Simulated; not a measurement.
The structure below was relaxed with r2SCAN+rVV10 (PAW, no spin-orbit coupling).

Space group P-3m1 (No. 164); a = 2.8042 Å, b = 2.8042 Å, c = 18.3198 Å, α = 90.00°, β = 90.00°, γ = 120.00°

| atom | site | symmetry | x | y | z |
|---|---|---|---|---|---|
| Sn | 1a | -3m. | 0.0000 | 0.0000 | 0.0000 |
| Si | 2c | 3m. | 0.0000 | 0.0000 | 0.2569 |
| Si | 1b | -3m. | 0.0000 | 0.0000 | 0.5000 |
| O | 2d | 3m. | 0.6667 | 0.3333 | 0.0645 |
| O | 2d | 3m. | 0.6667 | 0.3333 | 0.3042 |
| O | 2d | 3m. | 0.3333 | 0.6667 | 0.4527 |
| O | 2d | 3m. | 0.3333 | 0.6667 | 0.2096 |

Write out a cell with all atoms.


```
SnSi3O8
1.0
    2.80424     0.00000     0.00000
   -1.40212     2.42855     0.00000
    0.00000     0.00000    18.31980
Sn Si O
1 3 8
Cartesian
  0.00000   0.00000   0.00000
  0.00000   0.00000   4.70669
  0.00000   0.00000   9.15990
  0.00000   0.00000  13.61312
  1.40212   0.80952   1.18124
  1.40212   0.80952   5.57305
  1.40212   0.80952  10.02632
  1.40212   0.80952  14.47932
  0.00000   1.61903   3.84048
  0.00000   1.61903   8.29348
  0.00000   1.61903  12.74675
  0.00000   1.61903  17.13856
```
This is the conventional cell.

This is a hypothetical ordered cell, made by putting Sn on one in four Si sites of a layered P-3m1 form of SiO2. The relaxation kept the symmetry of its start, so a distortion to a lower symmetry or another phase would not be found.
